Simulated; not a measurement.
```xyz
18
Lattice="4.6810 0.0000 0.0000 -2.3405 4.0539 0.0000 0.0000 0.0000 32.8491" Properties=species:S:1:pos:R:3 pbc="T T T"
Zn     0.0000     0.0000    -0.1304
Te     0.0000     0.0000     2.5489
Zn     0.0000     2.7026     3.3100
Te     0.0000     2.7026     5.9889
Zn     2.3405     1.3513     6.7503
Te     2.3405     1.3513     9.4291
Zn     0.0000     0.0000    10.1864
Te     0.0000     0.0000    12.8598
Cd     0.0000     2.7026    13.8232
Te     0.0000     2.7026    16.6782
Cd     2.3405     1.3513    17.6435
Te     2.3405     1.3513    20.4972
Cd     0.0000     0.0000    21.4611
Te     0.0000     0.0000    24.3143
Cd     0.0000     2.7026    25.2781
Te     0.0000     2.7026    28.1314
Cd     2.3405     1.3513    29.1005
Te     2.3405     1.3513    31.9609
```

The numbers are results of PBE (plane waves to 420 eV, PAW), not measurements. Scalar-relativistic, without spin–orbit coupling; with elements this heavy it can move edges by tenths of an eV. Its k-point mesh 6×6×1, Fermi–Dirac width 0.01 eV.

Task: This cell holds two materials in layers. Name them, and give its gap and band alignment.

Result: A (111) superlattice of 4 double layers of ZnTe and 5 of CdTe (both in the zinc blende type), in-plane lattice that of CdTe; the cell holds Zn4Te9Cd5. Offsets are the edge of CdTe less that of ZnTe.
```
Item                                                                                     Value
-----------------------------------------------------------------------  ---------------------
strain of bulk ZnTe held on this lattice, in plane and along the normal  +7.12 %, then -3.58 %
PBE gap of the superlattice over the mesh and listed points off it                     0.51 eV
slope of the mean potential energy in ZnTe                                      -2.4 MV/cm × e
slope of the mean potential energy in CdTe                                      +1.6 MV/cm × e
valence offset, CdTe less ZnTe (PBE)                                                  -0.01 eV
conduction offset, CdTe less ZnTe (PBE)                                               -0.04 eV
```
